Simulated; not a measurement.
AlN under load (space group P6_3mc), PBE with spin-orbit coupling, rigid bands. Condition of this run: hydrostatic pressure of 18 GPa (compression positive) (the target of the relaxation). Band gap 4.82 eV, N_c = 5.08e18 cm⁻³ and N_v = 5.77e19 cm⁻³ at 300 K, conductivity masses along z (a = (3.04, 0.00, 0.00) Å; b = (-1.52, 2.63, 0.00) Å; c = (0.00, 0.00, 4.83) Å) of 0.338 mₑ (electrons) and 0.390 mₑ (holes). Take k_BT = 0.02585 eV.

### Question
A film of it is 2 nm thick, with its normal along the direction named. Estimate the confinement energies in an infinite well.

### Answer
ħ²π²/(2m t²) = 0.376 eV·nm²/(m/mₑ × t²) gives 278 meV for electrons and 241 meV for holes, so the gap would widen to about 5.34 eV. Finite barriers and nonparabolic bands lower this, and with several valleys or bands the heaviest mass along the normal sets the lowest level, not this average.

### Question
Find the intrinsic carrier density and the intrinsic Fermi level.

### Answer
n_i = √(N_c N_v) exp(−E_g/2k_BT) = 1.71e19 × exp(−93.22) = 5.6e-22 cm⁻³. The level lies (k_BT/2) ln(N_v/N_c) = 31 meV from mid-gap (positive towards the conduction band). Each 0.1 eV added to the gap lowers n_i by a factor of 6.9.

### Question
What thermal injection velocity √(2k_BT/πm) limits a ballistic channel along the direction named?

### Answer
9.25e6 cm/s for electrons and 8.62e6 cm/s for holes, a ratio of √(m_h/m_e) = 1.07, for dilute carriers.

Rigid bands with the computed gap; masses take one relaxation time for all states. Geometry: cell and atoms relaxed with PBEsol.
